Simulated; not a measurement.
Base system: BN in the zinc blende structure (space group F-43m, No. 216).

```
CELL_PARAMETERS angstrom
      0.00000     1.80284     1.80284
      1.80284     0.00000     1.80284
      1.80284     1.80284     0.00000
ATOMIC_POSITIONS crystal
  B  0.00000 0.00000 0.00000
  N  0.25000 0.25000 0.25000
```

Cartesian axes are those of the cell as printed.

Level of theory: PBEsol (PAW; 420 eV plane waves; scalar-relativistic without spin-orbit coupling).

Now apply this change: the cell is scaled by 0.9750 in all directions; the atoms relax in the strained cell.

Q: Predict the stress tensor and what it implies for the stiffness.

A: Stress of the strained cell less that of the base (GPa, compression positive):
```
  33.62    0.00    0.00
   0.00   33.62    0.00
   0.00    0.00   33.62
```

Then B = −ΔP/(ΔV/V₀) with ΔV/V₀ = -0.0731 gives secant stiffness values (nonlinear terms included at this strain): B ≈ 460 GPa.

As a check, the harmonic strain energy −½ V₀ Δσ:ε is 46 meV/atom; the computed energy rise is 42 meV/atom.

No phonon test of stability was made.
